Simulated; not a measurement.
Pair distribution function (Al-N) of AlN (zinc blende; a metastable form), cell Al32N32, with the crystal as the starting point [in the run: it stayed crystalline; mean temperature 2298 K (target 2340 K); density 3.10 g/cm³, volume +5 % from the start crystal's; mean pressure -1.4 GPa against a target of 0; under uneven stress (diagonal components 1.3 GPa apart); Γ point only, which a denser mesh shifts by 0.2 GPa in pressure and 0.02 eV/Å in forces], from MD at 2298 K. Calculation: r2SCAN (plane waves, PAW). Volume per atom 10.99 Å³, mean pressure -1.4 GPa.

```
r (Å) | g(r)
     1.14 |  0.00
     1.18 |  0.00
     1.22 |  0.00
     1.26 |  0.00
     1.30 |  0.00
     1.34 |  0.00
     1.38 |  0.00
     1.42 |  0.00
     1.46 |  0.00
     1.50 |  0.00
     1.54 |  0.00
     1.58 |  0.03
     1.62 | # 0.14
     1.66 | ## 0.48
     1.70 | ###### 1.26
     1.74 | ########### 2.33
     1.78 | ################## 3.64
     1.82 | ######################## 5.00
     1.86 | ############################# 6.03
     1.90 | ############################## 6.18
     1.94 | ########################### 5.59
     1.98 | ####################### 4.75
     2.02 | ################# 3.55
     2.06 | ############ 2.50
     2.10 | ######### 1.93
     2.14 | ###### 1.25
     2.18 | #### 0.90
     2.22 | ### 0.55
     2.26 | ## 0.36
     2.30 | # 0.21
     2.34 | # 0.12
     2.38 |  0.09
     2.42 |  0.06
     2.46 |  0.03
     2.50 |  0.03
     2.54 |  0.01
     2.58 |  0.01
     2.62 |  0.01
     2.66 |  0.01
     2.70 |  0.00
     2.74 |  0.00
     2.78 |  0.00
     2.82 |  0.00
     2.86 |  0.00
     2.90 |  0.00
     2.94 |  0.00
     2.98 |  0.01
     3.02 |  0.02
     3.06 |  0.02
     3.10 |  0.06
     3.14 |  0.10
     3.18 | # 0.16
     3.22 | # 0.25
     3.26 | ## 0.38
     3.30 | ## 0.52
     3.34 | #### 0.73
     3.38 | ##### 1.01
     3.42 | ###### 1.33
     3.46 | ######## 1.69
     3.50 | ########## 2.11
     3.54 | ############ 2.42
     3.58 | ############# 2.76
     3.62 | ############## 2.89
     3.66 | ############### 3.07
     3.70 | ############### 3.05
     3.74 | ############## 2.98
     3.78 | ############# 2.74
     3.82 | ############ 2.41
     3.86 | ########## 2.10
     3.90 | ######## 1.70
     3.94 | ###### 1.30
     3.98 | ##### 0.97
     4.02 | ### 0.68
     4.06 | ## 0.48
     4.10 | # 0.30
     4.14 | # 0.19
     4.18 | # 0.12
     4.22 |  0.07
     4.26 |  0.05
     4.30 |  0.05
     4.34 |  0.06
     4.38 |  0.07
     4.42 | # 0.15
```

Q: State where the first shell ends and the number of neighbours in it.

A: g is 0.00 to two decimals from 2.70 to 2.94 Å, so any cut there serves; 4.0 N round each Al and 4.0 Al round each N in the shell, from n = 4πρ∫r²g(r)dr, with ρ the number density of the neighbouring species alone (half that of all atoms).
